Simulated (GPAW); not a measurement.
# How far to go with the k-point mesh: P (Cm, 4 atoms in the cell)

```
P
1.0
    1.64672    -5.21380     0.00000
    1.64672     5.21380     0.00000
    0.00000     0.00000     4.35810
P
4
Direct
  0.10170   0.89830   0.93087
  0.39830   0.60170   0.41940
  0.60170   0.39830   0.58060
  0.89830   0.10170   0.08060
```

Computed with PBE, GPAW PAW datasets PBE (gpaw-data 1.0.1) (plane waves; GPAW 25.7.0).

Base settings: mode = pw; ecut = 550 eV; xc = PBE; kpts = 4 4 3; mesh shift (steps) = 0 0 0; occupations.name = fermi-dirac; occupations.width = 0.05 eV; nbands = -8; convergence.density = 1e-05 e/electron; convergence.bands = -6.

Only quantities that move along the ladder and can be compared are tabulated.

The count of work is k-points × plane waves × bands × iterations; it is no time. Core times come from one kind of shared machine, to one figure; runs under 30 s give none.

The starting cell has typed, rounded lattice constants, without a prior relaxation at this level. Its lattice was rescaled by up to half a per cent. One atom was moved a little off its site on purpose. In the base run, with a pressure of about 3 GPa the cell is away from its equilibrium volume at this level.

```tsv
kpts	free energy less the last step's (meV/atom)	pressure (GPa)	largest difference of a force vector from the last step's (eV/Å)	count of work / last	core time / last (rough)
2 2 2	294.30	5.18	0.422	0.015	–
3 3 2	54.18	3.90	0.371	0.020	–
3 3 3	81.79	4.20	0.208	0.023	–
4 4 3	28.25	3.38	0.076	0.041	0.06
5 5 3	15.06	3.40	0.073	0.050	0.08
5 5 4	7.10	3.46	0.041	0.075	0.10
6 6 4	3.00	3.39	0.024	0.11	0.2
6 6 5	2.29	3.34	0.025	0.13	0.2
7 7 6	1.32	3.33	0.012	0.23	0.3
8 8 6	0.74	3.32	0.004	0.28	0.2
10 10 7	0.15	3.30	0.003	0.43	0.5
12 12 9	0.00	3.30	0.000	1.0	1
```

Coarsest kpts that holds the forces within 0.02 eV/Å of the last step, with all finer ones: 7 7 6, at 0.23 of the last step's count of work and about 0.3 of the last step's time; the step before is off by 0.025 eV/Å.

Coarsest kpts that holds the free energy within 0.5 meV/atom of the last step, with all finer ones: 10 10 7, at 0.43 of the last step's count of work; the step before is off by 0.74 meV/atom.

Coarsest kpts that holds the pressure within 0.05 GPa of the last step, with all finer ones: 6 6 5, at 0.13 of the last step's count of work and about 0.2 of the last step's time; the step before is off by 0.09 GPa.
